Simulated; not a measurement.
Starting structure for a constructed model of the (000-1) surface of 4H silicon carbide, C-terminated, (√3x√3)R30° Si adatom at H3 (bottom of the slab: 3 H on 3 bottom sites).

```
CELL_PARAMETERS angstrom
      4.64113     2.67956     0.00000
     -4.64113     2.67956     0.00000
      0.00000     0.00000    27.00000
ATOMIC_POSITIONS crystal
  Si 0.00000 0.33333 0.35854
  Si 0.33333 0.00000 0.35854
  Si 0.66667 0.66667 0.35854
  C  0.00000 0.00000 0.38202
  C  0.33333 0.66667 0.38202
  C  0.66667 0.33333 0.38202
  Si 0.00000 0.00000 0.45235
  Si 0.33333 0.66667 0.45235
  Si 0.66667 0.33333 0.45235
  C  0.00000 0.66667 0.47557
  C  0.33333 0.33333 0.47557
  C  0.66667 0.00000 0.47557
  Si 0.00000 0.66667 0.54612
  Si 0.33333 0.33333 0.54612
  Si 0.66667 0.00000 0.54612
  C  0.00000 0.00000 0.56960
  C  0.33333 0.66667 0.56960
  C  0.66667 0.33333 0.56960
  Si 0.00000 0.00000 0.63993
  Si 0.33333 0.66667 0.63993
  Si 0.66667 0.33333 0.63993
  C  0.00000 0.33333 0.66315
  C  0.33333 0.00000 0.66315
  C  0.66667 0.66667 0.66315
  H  0.00000 0.33333 0.30372
  H  0.33333 0.00000 0.30372
  H  0.66667 0.66667 0.30372
  Si 0.00000 0.66667 0.69628
```

These are PBE (plane waves to 420 eV, PAW) values and carry that method's errors.

Model: 28-atom slab, 10.6 Å thick at the start with caps and adatoms (thin: gaps and levels are the slab's own), 6x6x1 mesh, Fermi-Dirac 0.025 eV, dipole correction, 6 atoms held, the rest relaxed; start symmetry kept, larger cells not searched; spin-polarised, no spin-orbit, no U. Held atoms (counted from 1): 1, 2, 3, 4, 5, 6.

Problem. Which atoms move most when this structure relaxes, how far, and what energy is gained?

Solution. the energy falls by 1.05 eV. In PBE it is, or lies within 0.01 eV a 1x1 cell of, the lowest of the 2 structures of its composition computed so far; subsurface sites and larger cells were not tried. Moves over a fifth of the largest (Å, atoms counted from 1):

| atom | Δx | Δy | Δz |
|---|---|---|---|
| Si28 | 0.00 | 0.00 | 0.25 |
| C22 | -0.09 | 0.05 | 0.00 |
| C23 | 0.00 | -0.10 | 0.00 |
| C24 | 0.09 | 0.05 | 0.00 |
| Si19 | -0.07 | 0.04 | 0.00 |
| Si20 | 0.07 | 0.04 | 0.00 |
| Si21 | 0.00 | -0.08 | 0.00 |

Path of the relaxation:

```tsv
step	E − E_final (eV)
1	1.049
2	0.089
3	0.011
4	0.000
5	0.000
```
